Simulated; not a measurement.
CdS under load (space group P6_3mc), PBE with spin-orbit coupling, rigid bands run with an electronic-structure code. Condition of this run: biaxial stress in the c plane of -3.2 GPa (compression positive) (the target of the relaxation). Band gap 1.11 eV, N_c = 1.27e18 cm⁻³ and N_v = 2.69e19 cm⁻³ at 300 K, conductivity masses along z (a = (4.27, 0.00, 0.00) Å; b = (-2.14, 3.70, 0.00) Å; c = (0.00, 0.00, 6.47) Å) of 0.140 mₑ (electrons) and 0.461 mₑ (holes). Take k_BT = 0.02585 eV.

**Question.** What thermal injection velocity √(2k_BT/πm) limits a ballistic channel along the direction named?

**Answer.** 1.44e7 cm/s for electrons and 7.92e6 cm/s for holes, a ratio of √(m_h/m_e) = 1.81, for dilute carriers.

**Question.** A film of it is 8 nm thick, with its normal along the direction named. Estimate the confinement energies in an infinite well.

**Answer.** ħ²π²/(2m t²) = 0.376 eV·nm²/(m/mₑ × t²) gives 42.0 meV for electrons and 12.7 meV for holes, so the gap would widen to about 1.16 eV. Finite barriers and nonparabolic bands lower this, and with several valleys or bands the heaviest mass along the normal sets the lowest level, not this average.

**Question.** Find the intrinsic carrier density and the intrinsic Fermi level.

**Answer.** n_i = √(N_c N_v) exp(−E_g/2k_BT) = 5.84e18 × exp(−21.47) = 2.8e9 cm⁻³. The level lies (k_BT/2) ln(N_v/N_c) = 39 meV from mid-gap (positive towards the conduction band). Each 0.1 eV added to the gap lowers n_i by a factor of 6.9.

Rigid bands with the computed gap; masses take one relaxation time for all states. Geometry: cell and atoms relaxed with PBEsol.
